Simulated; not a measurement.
Input and output of a self-consistent single point for the (110) slab of TiPbO3 (cut from a parent of space group no. 221; 10 atoms in the cell).

Computed with PBEsol+U, PAW files made with PBE (plane waves).

```yaml
crystal:
  lattice:
    - [3.96905, 0.00000, 0.00000]
    - [0.00000, 5.61308, 0.00000]
    - [0.00000, 0.00000, 18.20980]
  atoms:
    - { symbol: Ti, position: [0.48983, 0.14989, 0.46060] }
    - { symbol: Ti, position: [0.50162, 0.61253, 0.61572] }
    - { symbol: Pb, position: [0.02538, 0.60552, 0.45878] }
    - { symbol: Pb, position: [0.01814, 0.12453, 0.62199] }
    - { symbol: O, position: [0.51443, 0.88843, 0.38279] }
    - { symbol: O, position: [0.50019, 0.38642, 0.38411] }
    - { symbol: O, position: [0.01487, 0.12424, 0.46188] }
    - { symbol: O, position: [0.47427, 0.37978, 0.53598] }
    - { symbol: O, position: [0.48037, 0.85978, 0.54039] }
    - { symbol: O, position: [0.98090, 0.61888, 0.61482] }
```

Reference input (self-consistent single point, DFT, PBEsol, plane waves, PAW files made with PBE): kpoints.mp_grid.grid = 7 5 1; hamiltonian.xc = pbesol; hamiltonian.pseudopotentials = {kind: paw} (the program's default PAW files); scf.occupations.method = cold; scf.occupations.width = 0.1 eV; efield.axis = 3; efield.dipole_correction = true. This run's input differs from it in these lines:

```diff
@@ -22,2 +22,6 @@
   pseudopotentials: { paw: { folder: ./paw }, kind: paw }
+  hubbard:
+    sites:
+      - { species: Ti, l: d, u_eff: 7.0 }
+    projectors: ortho-atomic
 efield:
```

Output (repeated stretches shortened):

```
SCF iter   1: F=—  HF=-31837.556103 eV  |F-HF|=—  |Δ(HF+E_count)|=         —  Δρ=1.24e-1  dr2=1.18e2  ethr=3.10e-3  p=0.000 e·Å  D=5.21e-8 V/Å  ΔV_dip=-0.00 eV  dr2_dipole=2.33e1  V_vac-E_F(+/−)=7.72/7.72 eV  ⟨swp⟩=6.9  Hψ=4299  notcnv=0
all-band conjugate gradients solve this SCF's bands
efield: sawtooth ramp at fractional position 0.9524 (placed from the atoms, in the widest stretch of the axis that holds none …
   [... lines left out ...]
the last iteration of the SCF fills more bands at one k-point than at another …
SCF 1 converged in 30 iterations: F = -31814.615217 eV  dr2 = 6.80e-8
Stability not checked (fill_not_monotonic)
Free energy (F): -31814.615217 eV
Internal energy: -31814.621129 eV  (E = F + TS)
E sigma→0 (E₀):  -31814.617188 eV
Entropy (-TS):   0.005912 eV (0.591 meV/atom)
Fermi energy:    -0.506073 eV
Dipole field:    D = 0.316143 V/Å  (p = 0.708787 e·Å, saw-weighted, corrected)
Work function:   Φ+ = 2.8967 eV   Φ− = 8.6538 eV
Levels:          The Fermi level and band energies are counted from a zero that moves with the ramp; work functions are not
   [... lines left out ...]
  atom   5  O     -0.14123231     0.65001616     2.07096355
  atom   6  O     -0.09942165    -0.59207026     2.34189390
  atom   7  O     -1.11043348     0.35961542     1.90241978
  atom   8  O      0.21755071     1.76053078     3.63749140
  atom   9  O     -0.00336003    -0.86074441     2.50522024
  atom  10  O      0.41040663    -0.31881317     1.96823388
Occupation matrices written to occupation_matrices
```

The run converged in 30 iterations. Against the reference run the largest force goes from 6.190 to 5.887 eV/Å.

The starting cell comes from a database of computed structures (which also holds hypothetical and non-ambient phases and stackings), without a prior relaxation at this level. The slab is cut from that crystal, and its faces are unrelaxed. Its atoms were displaced at random. Spin polarisation is off, so a magnetic state, if there is one, cannot be reached. The U value is a test value, and with U on an open shell several self-consistent states can exist. Forces in this geometry exceed 1 eV/Å.

Cost on one core of a shared machine: roughly 2 min.

Keys are those of the program.
